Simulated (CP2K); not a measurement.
**Several settings converged on Ge (R-3m, 2 atoms in the cell)**

```yaml
crystal:
  lattice:
    - [4.02081, 0.00000, 0.00000]
    - [2.01041, 3.48213, 0.00000]
    - [2.01041, 1.16071, 3.28298]
  atoms:
    - { symbol: Ge, position: [0.00508, 0.00508, 0.00508] }
    - { symbol: Ge, position: [0.25000, 0.25000, 0.25000] }
```

Base method: CP2K with PBE, GPW, DZVP-MOLOPT-SR-GTH basis, GTH-PBE potentials (GTH_POTENTIALS).

Base settings: CUTOFF = 400 Ry; REL_CUTOFF = 50 Ry; SMEAR/METHOD = FERMI_DIRAC; ELECTRONIC_TEMPERATURE = 116.05 K; KPOINTS/SCHEME = MONKHORST-PACK 7 7 7; XC_FUNCTIONAL = PBE; Ge/BASIS_SET = DZVP-MOLOPT-SR-GTH; Ge/POTENTIAL = GTH-PBE-q4; METHOD = GPW; EPS_DEFAULT = 1e-10.

**The k-point mesh at a smearing width of 0.05 eV**

In this ladder: ELECTRONIC_TEMPERATURE = 580.23 K. Moved along: GAMMA_CENTERED.

The second cell is the first with its lattice scaled by 0.98.

Only quantities that move along the ladder and can be compared are tabulated.

```csv
KPOINTS/SCHEME,free energy less the last step's (meV/atom),energy of the compressed cell less the first (meV/atom),pressure (GPa),largest difference of a force vector from the last step's (eV/Å)
MONKHORST-PACK 4 4 4,128.56,54.25,4.53,0.134
MONKHORST-PACK 5 5 5,50.60,49.86,3.77,0.054
MONKHORST-PACK 6 6 6,22.02,48.72,3.53,0.034
MONKHORST-PACK 8 8 8,5.39,48.29,3.40,0.011
MONKHORST-PACK 9 9 9,2.91,48.32,3.39,0.007
MONKHORST-PACK 11 11 11,0.93,48.42,3.39,0.005
MONKHORST-PACK 13 13 13,0.31,48.48,3.38,0.004
MONKHORST-PACK 16 16 16,0.05,48.51,3.38,0.002
MONKHORST-PACK 20 20 20,0.00,48.50,3.37,0.000
```

Coarsest KPOINTS/SCHEME that holds the pressure within 0.1 GPa of the last step, with all finer ones: MONKHORST-PACK 8 8 8; the step before is off by 0.16 GPa.

Coarsest KPOINTS/SCHEME that holds the free energy within 5 meV/atom of the last step, with all finer ones: MONKHORST-PACK 9 9 9; the step before is off by 5.4 meV/atom.

The energy difference between the two cells stays within 1 meV/atom of the last step's from MONKHORST-PACK 6 6 6 on, the total only from MONKHORST-PACK 11 11 11 on: much of the error is common to both cells and cancels.

**The width of Gaussian smearing**

In this ladder: SMEAR/METHOD = GAUSSIAN; ELECTRONIC_TEMPERATURE = default; KPOINTS/SCHEME = MONKHORST-PACK 12 12 12; GAMMA_CENTERED = T.

Narrow widths need finer meshes than wide ones, so the last steps can hold mesh noise.

Only quantities that move along the ladder and can be compared are tabulated; pressure and forces are left out, as mesh noise rules them at narrow widths.

| SIGMA | free energy less the last step's (meV/atom) | energy extrapolated to zero width less the last step's (meV/atom) |
|---|---|---|
| 1 eV | -22.91 | 14.86 |
| 0.5 eV | -2.83 | 0.81 |
| 0.3 eV | -0.89 | 0.01 |
| 0.2 eV | -0.39 | 0.01 |
| 0.1 eV | -0.07 | 0.02 |
| 0.05 eV | 0.00 | 0.00 |

Widest SIGMA that holds the free energy within 2 meV/atom of the last step, with all finer ones: 0.3 eV; the step before is off by 2.8 meV/atom.

Widest SIGMA that holds the energy extrapolated to zero width within 0.5 meV/atom of the last step, with all finer ones: 0.3 eV; the step before is off by 0.81 meV/atom.

From 0.5 eV down to 0.1 eV, the extrapolation to zero width removes most of the smearing's effect on the energy. At 1 eV it overshoots and leaves 14.86 meV/atom of the opposite sign.

On the base run: the starting cell has typed, rounded lattice constants, without a prior relaxation at this level. Its lattice was rescaled by up to half a per cent. One atom was moved a little off its site on purpose. Values carry the incompleteness of an atom-centred basis. In the base run, with a pressure of about 3 GPa the cell is away from its equilibrium volume at this level.

Left out of this page: 2 runs of the series outside the window shown, repeating another row's setting, or not comparable.
